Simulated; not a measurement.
**IrGe4, response to strain**

The parent structure is IrGe₄ (space group P3_121, No. 152; a = 6.199 Å, c = 7.791 Å; a cell from a computed database, its experimental status unchecked). Axes: x lies along a and z along c of the hexagonal cell.

Strains are applied to the cell and any free atomic positions relax.

Level of theory: PBEsol, PAW, cutoff 420 eV, without spin-orbit coupling.

Notes on the quantities. energy relative to the base: free energy F; pressure: mean of the normal stresses, compression positive.

```tsv
variant	energy relative to the base	shortest interatomic distance	pressure	largest internal atomic displacement
base	0 meV/atom	2.519 Å	0.0 GPa	–
isotropic strain +1.39 %	+11 meV/atom	2.549 Å	-4.6 GPa	0.028 Å
isotropic strain +2.04 %	?	2.562 Å	?	?
uniaxial strain ε_yy = +2.46 %	+6.1 meV/atom	2.526 Å	-2.8 GPa	0.027 Å
uniaxial strain ε_zz = +2.79 %	+9.3 meV/atom	2.541 Å	-3.3 GPa	0.017 Å
```

Complete the table.


- isotropic strain +2.04 %, energy relative to the base: +23 meV/atom
- isotropic strain +2.04 %, pressure: -6.4 GPa
- isotropic strain +2.04 %, largest internal atomic displacement: 0.043 Å

Without a gap, meshes like the base's 7×7×5 leave anisotropic stresses uncertain by several tenths of a GPa, and small strain energies with them. Whether these cells are dynamically stable was not tested. The final runs are not spin-polarised. An odd electron count without spin: IrGe4.
